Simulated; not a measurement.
A bare Be wire along [11-20], 19 atoms a period, relaxed period 2.196 Å, atoms relaxed at each strain.

```csv
strain,energy (meV a period),axial force (nN)
-0.015,+36.8,-3.62
+0.015,+34.2,+3.29
```

Level of theory: PBE (plane waves to 420 eV, PAW). Mesh 1×1×28. No spin polarisation. Isolated but for its images some 11 Å away. An idealised model, cut from the bulk lattice. It keeps the symmetry and period of its start, so it need not be a minimum against all distortions. Buckling under compression is shut out by symmetry and the short period. Energies are free energies at a Fermi–Dirac width of 0.05 eV, from the unstrained cell.

Largest distance between nuclei across the axis 7.9 Å.

Work out the axial stiffness dF/dε in two ways, and what it means for a modulus.

From the forces: (+3.29 − (-3.62))/0.030 = 230 nN. From the energies: (E₊ + E₋)/(ε² c) = 0.0710 eV/(0.015² × 2.196 Å) = 143.7 eV/Å = 230 nN. The two agree to within 1 %. A modulus needs an area, which is a convention at this size: a disc as wide as the nuclei (7.9 Å) gives 469 GPa, one 2.5 Å wider 271 GPa.
